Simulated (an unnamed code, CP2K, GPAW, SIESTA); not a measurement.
One structure in several programs: HfS₃ (P2_1/m, 8 atoms in the cell)

Band-structure calculation.

```xyz
8
Lattice="5.1140 0.0000 0.0000 0.0000 3.5848 0.0000 -1.2012 0.0000 9.0540" Properties=species:S:1:pos:R:3 pbc="T T T"
Hf     0.6781     2.6886     5.8974
Hf     3.2348     0.8962     3.1566
S      4.2644     2.6886     1.6132
S     -0.3516     0.8962     7.4408
S      0.6773     0.8962     4.0571
S      3.2355     2.6886     4.9969
S      1.7086     0.8962     7.4419
S      2.2042     2.6886     1.6121
```

Shared settings, as the unnamed code writes them: kpoints.mp_grid.grid = 4 5 2; scf.occupations.method = fixed. Potentials and cutoffs stand in the table.

| code | model | gap along the path (eV) | smallest direct gap (eV) | cutoff |
|---|---|---|---|---|
| unnamed code | LDA (PW92), default PAW files made with PBE | 0.92 | 0.95 | default |
| GPAW | LDA (Perdew-Wang 92), GPAW PAW datasets LDA (gpaw-data 1.0.1) | 0.93 | 0.96 | 550 eV |
| SIESTA | LDA PW92, numerical atomic orbitals TZP, PseudoDojo LDA standard norm-conserving potentials (rewritten from UPF to PSML) | 0.85 | 0.87 | grid 400 Ry |
| CP2K | LDA (Pade form), GPW, DZVP-MOLOPT-SR-GTH basis, GTH-PADE potentials (GTH_POTENTIALS) | 1.02 | 1.04 | grid 500 Ry |

On the unnamed code's run: spin-orbit coupling is off.

The spread over the programs that give each value: gap along the path within 0.17 eV; smallest direct gap within 0.17 eV.

SIESTA and CP2K use small atom-centred bases, whose incompleteness enters pressures, forces and empty levels differently from a plane-wave cutoff.

The starting cell comes from a database of computed structures (which also holds hypothetical and non-ambient phases and stackings), without a prior relaxation at this level. Its lattice was rescaled by a random factor within 2.5 % of one.

Left out of this page: Quantum ESPRESSO (not drawn, or without a comparable value); ABINIT (with a known weakness of the program).

Keys are those of the unnamed code.
